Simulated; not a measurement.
## KNbO3: response to strain

Start from KNbO3 (space group P4mm, No. 99; a = 3.992 Å, c = 4.229 Å). Axes: x, y, z lie along a, b, c of the conventional cell.

Strains are applied to the cell and any free atomic positions relax; under biaxial strain the out-of-plane vector relaxes too.

Levels (PAW, earlier PAW set): PBE (420 eV, no SOC); r2SCAN (500 eV, spin-orbit coupling left out).

The base cell above is that of PBE; each level relaxes its own structures.

Notes on the quantities. pressure: mean of the normal stresses, compression positive.

| case | pressure, PBE | pressure, r2SCAN |
|---|---|---|
| biaxial strain +0.52 %, plane normal [001], relaxed out of plane | -0.99 GPa | -1.29 GPa |
| isotropic strain −2.40 % | 11.16 GPa | 13.69 GPa |
| uniaxial strain ε_yy = +1.43 % | -2.12 GPa | -2.44 GPa |

The two levels differ by at most about 2.53 GPa. They put the cases in the same order.

Whether these cells are dynamically stable was not tested. This is not the structure that KNbO3 has at room temperature and ambient pressure.
